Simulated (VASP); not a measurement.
# SrTe: stress against strain

SrTe (rock salt, Fm-3m, 37.994 Å³/atom and stress up to 0.01 GPa in the relaxed cell, cube axes along x, y and z) under a strain ε along a cube axis (axis z), the other axes held. PBE in VASP (plane waves, PAW), 480 eV, 8×8×8 Γ-centred mesh, Gaussian smearing 0.05 eV; ions are relaxed, or left where forces stay under 0.02 eV/Å, within the symmetry of each cell. Stress is positive for a compressed cell.

Here s stands for strain and y for stress zz.

| strain (%) | stress zz (GPa) |
|---|---|
| -1.50 | 1.25 |
| -1.00 | 0.81 |
| -0.50 | 0.39 |
| 0.00 | 0.00 |
| 0.50 | -0.36 |
| 1.00 | -0.70 |
| 1.50 | -1.02 |
| 3.00 | ? |

### Question
Using a straight line, estimate the missing y at s = 3.00 from the other rows, showing the fit.

### Answer
Means: s 0, y 0.053. About the means, the sum of products is -5.2900 and the sum of squares of s is 7.0000; the slope is their ratio. Least squares gives y = 0.053 - 0.7557·s. Residuals (row less fit): 0.063, 0.001, -0.041, -0.053, -0.035, 0.003, 0.061; standard error 0.052 (degrees of freedom: 5). The slope gives the elastic constant C11 = 76 ± 2 GPa (± standard error of the fit, which holds the terms cut off). At the withheld row, y = 0.053 - 0.7557 × 3.0 = -2.214 GPa. The calculation gives -1.85 GPa, 0.364 GPa above the prediction (11.7 % of the range of y in the table). The row lies outside the fitted rows, so this is an extrapolation. From the scatter of the fitted rows alone, a prediction at this place has a standard error of 0.081 GPa, so the miss is 4.5 times that.

A polynomial of degree 2 through the 12 other runs of the series gives -1.83 there, so most of the miss is curvature that the fit leaves out. Spin-orbit coupling is left out, which can shift these values for the heavy elements here. Rows are the converged runs of the series near zero and its far end, less any whose ions stayed unrelaxed beside relaxed ones; series whose fitted rows scatter by over a few per cent of the range, as at a crossing or softening among them, aren't shown in this form. Most that stay on the fit to the last digits aren't either.
